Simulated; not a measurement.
Starting structure for OH on the 1x1 (101) surface of tetragonal ZrO2 (a metastable polymorph) (cut with top plane O), one in a 2x1 cell, started at the site 'hollow O-O-O-Zr-Zr over O at depth 1.8 Å'.

Host crystal: tetragonal ZrO2, with a band gap (PBE, scalar-relativistic without spin-orbit coupling).

```
CELL_PARAMETERS angstrom
      7.24210     0.00000     0.00000
      0.00000     6.40475     0.00000
      0.00000     0.00000    27.00000
ATOMIC_POSITIONS crystal
  O  0.25000 0.49467 0.35904
  O  0.75000 0.49467 0.35904
  O  0.00000 0.06303 0.36570
  O  0.50000 0.06303 0.36570
  Zr 0.00000 0.67594 0.39502
  Zr 0.50000 0.67594 0.39502
  Zr 0.25000 0.20095 0.38846
  Zr 0.75000 0.20095 0.38846
  O  0.25000 0.82368 0.41356
  O  0.75000 0.82368 0.41356
  O  0.00000 0.38992 0.42596
  O  0.50000 0.38992 0.42596
  O  0.25000 0.16448 0.46710
  O  0.75000 0.16448 0.46710
  O  0.00000 0.72735 0.47622
  O  0.50000 0.72735 0.47622
  Zr 0.00000 0.35134 0.50311
  Zr 0.50000 0.35134 0.50311
  Zr 0.25000 0.87009 0.49689
  Zr 0.75000 0.87009 0.49689
  O  0.25000 0.49408 0.52378
  O  0.75000 0.49408 0.52378
  O  0.00000 0.05695 0.53290
  O  0.50000 0.05695 0.53290
  O  0.25000 0.83151 0.57404
  O  0.75000 0.83151 0.57404
  O  0.00000 0.39775 0.58644
  O  0.50000 0.39775 0.58644
  Zr 0.00000 0.02048 0.61154
  Zr 0.50000 0.02048 0.61154
  Zr 0.25000 0.54549 0.60498
  Zr 0.75000 0.54549 0.60498
  O  0.25000 0.15840 0.63430
  O  0.75000 0.15840 0.63430
  O  0.00000 0.72676 0.64096
  O  0.50000 0.72676 0.64096
  O  0.25000 0.85002 0.66985
  H  0.32594 0.85002 0.69947
```

Computed with PBE (plane waves to 420 eV, PAW).

Slab: 38 atoms, 7.6 Å thick at the start under the adsorbate (thin: gaps and levels are the slab's own); k 3x3x1, smearing 0.01 eV, dipole-corrected; 16 atoms held, the rest relaxed; no symmetry held; spin-polarised, no spin-orbit, no U, no dispersion correction. Held atoms (counted from 1): 1, 2, 3, 4, 5, 6, 7, 8, 9, 10, 11, 12, 13, 14, 15, 16.

**Question.** Which atoms move most when this structure relaxes, how far, and what energy is gained?

**Answer.** the energy falls by 2.60 eV; the adsorbate broke or entered a bond of the host. The run ends with a moment of 1.0 μB a cell. At the end it is bonded to Zr. In PBE this state lies 0.03 eV over the lowest of the starts that converged ('over O at depth 1.5 Å'). Moves over a fifth of the largest (Å, atoms counted from 1):

| atom | Δx | Δy | Δz |
|---|---|---|---|
| H38 | 0.66 | -1.99 | 0.07 |
| O37 | 0.47 | -1.67 | 0.34 |
| O36 | 0.50 | 0.22 | 0.22 |

Path of the relaxation:

```
step  E − E_final (eV)  largest force component (eV/Å)
----  ----------------  ------------------------------
1                2.599                           2.887
4                0.963                           0.761
7                0.383                           0.492
10               0.095                           0.241
12               0.022                           0.463
15               0.008                           0.055
20               0.002                           0.227
23               0.000                           0.016
```
